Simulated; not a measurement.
Start from InP in the zinc blende structure (space group F-43m, No. 216; a = 5.960 Å). Axes: x, y, z lie along the cube axes.

Method: PBE, scalar-relativistic without spin-orbit coupling, earlier PAW set.

Before the change:

The band gap comes out as 0.44 eV and the valence-band top at Γ comes out as 0.00, 0.00, 0.00 eV.

The change: a free-standing slab of 4 layers (8 atoms, 2 a layer) is cut normal to [110], with 15 Å of vacuum and the in-plane cell held at bulk.

Problem. What happens to the band gap and valence-band top at Γ?

Solution. The band gap grows by 0.78 eV (0.44 eV → 1.22 eV); the valence-band top at Γ (three highest levels, from the VBM) changes from 0.00, 0.00, 0.00 eV to 0.00, -0.38, -0.46 eV.

No phonon test of stability was made.
